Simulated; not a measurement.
**Several settings converged on V3Ir (Pm-3n, 8 atoms in the cell)**

```xyz
8
Lattice="4.7389 0.0000 0.0000 0.0000 4.7389 0.0000 0.0000 0.0000 4.7389" Properties=species:S:1:pos:R:3 pbc="T T T"
V      2.3695     1.1847     0.0000
V      2.3695     3.5542     0.0000
V      1.1847     0.0000     2.3695
V      3.5542     0.0000     2.3695
V      0.0000     2.3695     1.1847
V      0.0000     2.3695     3.5542
Ir     2.3695     2.3695     2.3695
Ir     0.0000     0.0000     0.0000
```

Base method: LDA (PW92), default PAW files made with PBE (plane waves).

Base settings: basis.ecutwfc = 420 eV; kpoints.mp_grid.grid = 7 7 7; hamiltonian.xc = lda; hamiltonian.pseudopotentials = {kind: paw} (the program's default PAW files); scf.occupations.method = gaussian; scf.occupations.width = 0.1 eV.

Core times come from one kind of shared machine, to one figure; runs under 30 s give none.

**Zone-centre phonons against the cutoff**

In this ladder: phonons.method = dfpt.

The mesh stays at the base's, so the ladder's end is converged at best in this setting alone.

Frequencies are those of the unrelaxed cell, without the LO-TO term of polar crystals.

Only quantities that move along the ladder and can be compared are tabulated.

| basis.ecutwfc | highest zone-centre frequency (cm⁻¹) | lowest optical frequency (cm⁻¹) | core time / last (rough) |
|---|---|---|---|
| 210 eV | 250.4 | 46.4 | 0.1 |
| 250 eV | 292.3 | 125.0 | 0.2 |
| 295 eV | 306.6 | 131.6 | 0.2 |
| 420 eV | 308.5 | 130.9 | 0.3 |
| 630 eV | 308.4 | 130.9 | 1 |

Coarsest basis.ecutwfc that holds the lowest optical frequency within 1 cm⁻¹ of the last step, with all finer ones: 295 eV, at about 0.2 of the last step's time; the step before is off by 5.8 cm⁻¹.

Coarsest basis.ecutwfc that holds the highest zone-centre frequency within 1 cm⁻¹ of the last step, with all finer ones: 420 eV, at about 0.3 of the last step's time; the step before is off by 1.9 cm⁻¹.

**Zone-centre phonons against the mesh**

In this ladder: phonons.method = dfpt.

Frequencies are those of the unrelaxed cell, without the LO-TO term of polar crystals.

Only quantities that move along the ladder and can be compared are tabulated.

| kpoints.mp_grid.grid | highest zone-centre frequency (cm⁻¹) | lowest optical frequency (cm⁻¹) | core time / last (rough) |
|---|---|---|---|
| 2 2 2 | 271.1 | 9.2 | 0.04 |
| 3 3 3 | 329.4 | 132.1 | 0.04 |
| 4 4 4 | 309.7 | 129.1 | 0.09 |
| 6 6 6 | 311.7 | 132.8 | 0.2 |
| 8 8 8 | 315.0 | 132.8 | 1 |

Coarsest kpoints.mp_grid.grid that holds the lowest optical frequency within 10 cm⁻¹ of the last step, with all finer ones: 3 3 3, at about 0.04 of the last step's time; the step before is off by 120 cm⁻¹.

State of the highest zone-centre frequency at the end of the ladder: not settled. It rises by 5.4 cm⁻¹ over the last two steps, yet the 7 7 7 mesh between them gives 308.5 cm⁻¹ (cutoff ladder, 420 eV), so it scatters with the mesh and the last step is no safe reference.

**The force threshold of a relaxation**

On V₃Ir (Pmm2, 8 atoms in the cell): one atom moved by 0.15 angstrom.

In this ladder: relax = atoms.

The mesh stays at the base's, so the ladder's end is converged at best in this setting alone.

Only quantities that move along the ladder and can be compared are tabulated.

```tsv
relax.f_tol	largest force left (eV/Å)	relaxation steps	core time / last (rough)
0.2 eV/Å	0.0090	4	0.6
0.05 eV/Å	0.0090	4	0.6
0.02 eV/Å	0.0090	4	0.6
0.001 eV/Å	0.0001	6	1
```

The three looser thresholds stop at the same point, after 4 steps with 0.0090 eV/Å left, which already meets each of them. Only 0.001 eV/Å makes the relaxation go on, to 6 steps and 0.0001 eV/Å.

On the base run: the starting cell comes from a database of computed structures (which also holds hypothetical and non-ambient phases and stackings), without a prior relaxation at this level. Its lattice was rescaled by up to half a per cent. Spin polarisation is off. In the base run, with a pressure of about -8 GPa the cell is away from its equilibrium volume at this level.

Keys are those of the program.
